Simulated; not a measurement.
The (101) surface of tetragonal WSi2 in its 1x1 cell (cut with top plane Si, bottom plane Si), outermost plane spacing 1.00 Å in the ideal cut

The numbers are results of PBE (plane waves to 420 eV, PAW), not measurements.

Model: 12-atom slab, Si8W4, 11.0 Å thick at the start, 12x9x1 mesh, Fermi-Dirac 0.1 eV, dipole correction, all atoms relaxed; held to the part of the start's symmetry that mesh and held atoms allow; no spin, no spin-orbit, no U.

```json
{
 "surface energy (mean of both faces)": "2.11 J/m²",
 "surface_energy_before_relaxation": "2.24 J/m²",
 "work_function_of_the_top_face": "5.01 eV",
 "energy_released_by_relaxation": "0.21 eV",
 "cost": "roughly 9 core-minutes"
}
```
